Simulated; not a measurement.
Consider a 32-atom cell of (Al,Ga)N started in the wurtzite structure, site fractions Al 0.500, Ga 0.500, short-range order 0.00 in the first shell of the mixed sites (0 is random, a negative value favours unlike neighbours), space group Cm at the end. Its start:

```xyz
32
Lattice="6.3459 0.0001 0.0002 -3.1728 5.4958 -0.0002 0.0003 -0.0002 10.2430" Properties=species:S:1:pos:R:3 pbc="T T T"
Al    -0.0031     1.8280     0.0054
Ga     0.0036     1.8304     5.1075
Ga    -1.5893     4.5815     0.0257
Ga    -1.5897     4.5817     5.0694
Al     3.1764     1.8300     0.0106
Al     3.1673     1.8353     5.1020
Al     1.5884     4.5846     0.0054
Ga     1.5897     4.5776     5.1075
Al     1.5873     0.9247     2.5387
Ga     1.5947     0.9230     7.6944
Al     0.0065     3.6602     2.5246
Ga     0.0041     3.6616     7.7084
Ga     4.7580     0.9169     2.5329
Al     4.7527     0.9200     7.6983
Al     3.1659     3.6589     2.5387
Ga     3.1710     3.6534     7.6944
N      0.0324     1.8465     1.9100
N     -0.0339     1.8125     7.0794
N     -1.5898     4.5818     1.9903
N     -1.5836     4.5783     7.0397
N      3.1410     1.8505     1.9121
N      3.2068     1.8125     7.0215
N      1.5901     4.5446     1.9100
N      1.5864     4.6190     7.0794
N      1.6191     0.9427     4.4465
N      1.5900     0.9540     9.6572
N      0.0074     3.6596     4.4247
N      0.0323     3.6453     9.6683
N      4.7262     0.9353     4.4946
N      4.7573     0.9173     9.6253
N      3.1663     3.6224     4.4465
N      3.1419     3.6420     9.6572
```

The mixing enthalpy is taken against the end members in the wurtzite type, relaxed in the same cell and mesh.

Level of theory: PBE (plane waves to 420 eV, PAW). Spin–orbit coupling is left out; PBE gaps are too small against experiment. Its k-point mesh 4×4×2, Fermi–Dirac width 0.01 eV.

```tsv
end member	weight	volume per atom (Å³)	PBE gap (eV)
AlN	0.500	10.65	4.03
GaN	0.500	11.76	1.71
```

Predict the alloy's volume, bond lengths, mixing enthalpy and gap.

volume per atom: 11.20 Å³
Al–N bonds: 1.913 Å on average, from 1.895 to 1.936 (32)
Ga–N bonds: 1.963 Å on average, from 1.947 to 1.976 (32)
mixing enthalpy per site of the mixed sublattice: 13 meV
departure of the mean lattice parameter from Vegard's line: under 0.15 %, inside the noise of the relaxations
PBE gap over the mesh and listed points off it: 2.75 eV
gap bowing from this cell (PBE): 0.5 eV
